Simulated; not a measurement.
## CaO: response to strain

Take CaO in the rock salt structure (space group Fm-3m, No. 225; a = 4.831 Å) as the base. Axes: x, y, z lie along the cube axes.

Strains are applied to the cell and any free atomic positions relax; under biaxial strain the out-of-plane vector relaxes too.

The values are results of PBE/PAW, spin-orbit coupling left out, not measurements.

Notes on the quantities. pressure: mean of the normal stresses, compression positive.

| change | smallest direct gap | electron mass | pressure |
|---|---|---|---|
| base | 4.03 eV | 1.4 mₑ along k, 0.44 mₑ across (at X) | 0.00 GPa |
| biaxial strain −2.50 %, plane normal [111], relaxed out of plane | 3.95 eV | 1.4 mₑ along k, 0.43 mₑ across (at X) | 4.22 GPa |
| biaxial strain −2.08 %, plane normal [111], relaxed out of plane | 3.96 eV | 1.4 mₑ along k, 0.43 mₑ across (at X) | 3.46 GPa |
| biaxial strain −1.25 %, plane normal [111], relaxed out of plane | 3.99 eV | 1.4 mₑ along k, 0.44 mₑ across (at X) | 2.02 GPa |
| biaxial strain −0.83 %, plane normal [111], relaxed out of plane | 4.01 eV | 1.4 mₑ along k, 0.44 mₑ across (at X) | 1.32 GPa |
| biaxial strain −0.42 %, plane normal [111], relaxed out of plane | 4.02 eV | 1.4 mₑ along k, 0.44 mₑ across (at X) | 0.66 GPa |
| biaxial strain +1.25 %, plane normal [111], relaxed out of plane | 4.01 eV | 1.4 mₑ along k, 0.45 mₑ across (at X) | ? |
| biaxial strain +1.67 %, plane normal [111], relaxed out of plane | 4.00 eV | 1.4 mₑ along k, 0.45 mₑ across (at X) | -2.44 GPa |
| biaxial strain +2.08 %, plane normal [111], relaxed out of plane | 3.99 eV | 1.4 mₑ along k, 0.45 mₑ across (at X) | -3.00 GPa |
| biaxial strain +2.50 %, plane normal [111], relaxed out of plane | 3.97 eV | 1.4 mₑ along k, 0.45 mₑ across (at X) | -3.55 GPa |

Q: What belongs in the blanks?

A: 
- biaxial strain +1.25 %, plane normal [111], relaxed out of plane, pressure: -1.85 GPa

Effective masses come from finite differences of ±0.01 Å⁻¹. Along k means along the line from Γ to the band edge. Whether these cells are dynamically stable was not tested.
